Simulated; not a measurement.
A structure of WSe2 on TaS2 (TaS2 trigonal-prismatic (1H); WSe2 trigonal-prismatic (1H); facing Se atop S, which symmetry holds and which is mostly a maximum against sliding; layers strained to one cell) off equilibrium:

```yaml
crystal:
  lattice:
    - [3.31285, 0.00000, 0.00000]
    - [-1.65642, 2.86901, 0.00000]
    - [0.00000, 0.00000, 27.60000]
  atoms:
    - { symbol: S, position: [0.66667, 0.33333, 0.32609] }
    - { symbol: Ta, position: [0.33333, 0.66667, 0.38297] }
    - { symbol: S, position: [0.66667, 0.33333, 0.43986] }
    - { symbol: Se, position: [0.66667, 0.33333, 0.55217] }
    - { symbol: W, position: [0.00000, 0.00000, 0.61304] }
    - { symbol: Se, position: [0.66667, 0.33333, 0.67391] }
```

Calculation: PBE (plane waves to 420 eV, PAW). Scalar-relativistic, without spin–orbit coupling; the runs are not spin-polarised. Its k-point mesh 15×15×1, Fermi–Dirac width 0.05 eV. A dipole correction is on.

Problem. What forces act on the atoms (eV/Å, in the order given)?

Solution. 
| atom | Fx | Fy | Fz |
|---|---|---|---|
| S1 | 0.000 | 0.000 | -0.145 |
| Ta2 | 0.000 | 0.000 | 0.108 |
| S3 | 0.000 | 0.000 | -0.490 |
| Se4 | 0.000 | 0.000 | 0.432 |
| W5 | 0.000 | 0.000 | 0.045 |
| Se6 | 0.000 | 0.000 | 0.050 |
